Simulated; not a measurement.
CsCl-type TlI (high-temperature phase)

Calculation: r²SCAN+rVV10 (PAW).

Settings: plane-wave cutoff 500 eV, 10×10×10 k mesh, Fermi–Dirac smearing 0.05 eV, scalar-relativistic PAW data made under PBE.

Cell: relaxed at this level.

| Item | Result |
|---|---|
| equilibrium volume per atom | 36.63 Å³/atom |
| lattice constant a | 4.184 Å |
| band gap | 1.92 eV (on the SCF k mesh) |

Spin–orbit coupling is not included; with these elements it can move the gap by several tenths of an eV or more.

Static lattice: no zero-point or thermal effects.
